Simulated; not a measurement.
**BaS: biaxial strain +0.50 %, plane normal [001], relaxed out of plane**

Base system: BaS in the rock salt structure (space group Fm-3m, No. 225; a = 6.429 Å). Axes: x, y, z lie along the cube axes.

Perturbation: tensile biaxial strain of 0.50 % in the plane normal to [001], as in epitaxy on a mismatched substrate; the out-of-plane cell vector and the atoms relax.

Computed with PBE (PAW; 420 eV plane waves; no spin-orbit coupling). Settings: 9×9×9 k-points, 0.05 eV Fermi–Dirac smearing.

```tsv
quantity	base	changed	shift
volume per atom	33.21 Å³	33.48 Å³	+0.263 Å³
space group	Fm-3m (No. 225)	I4/mmm (No. 139)	–
energy relative to the base (free energy F)	0 meV/atom	+0.5 meV/atom	+0.5 meV/atom
band gap	2.23 eV	2.23 eV	-0.006 eV
gap character	–	indirect, Γ → M	–
smallest direct gap	2.35 eV	2.35 eV	0.00 eV
electron mass	1.3 mₑ along k, 0.34 mₑ across (at X)	1.3 mₑ along k, 0.34 mₑ across (at X)	–
hole mass	–	0.23 mₑ out of plane, 2.8 mₑ in plane (at Γ)	–
valence-band top at Γ (three highest levels, from the VBM)	0.00, 0.00, 0.00 eV	0.00, -0.02, -0.02 eV	–
valley order (the lowest conduction-band minima on the path, energy above the VBM, named in the base's zone)	X along ⟨100⟩ 2.23 eV; Γ 3.59 eV	X along [001] 2.23 eV; X along [100] 2.23 eV; Γ 3.54 eV	–
out-of-plane strain	–	-0.21 %	–
```

Effective masses come from finite differences of ±0.01 Å⁻¹. Along k means along the line from Γ to the band edge. Stability against distortions was not tested. k-point labels follow each cell's own Brillouin zone.
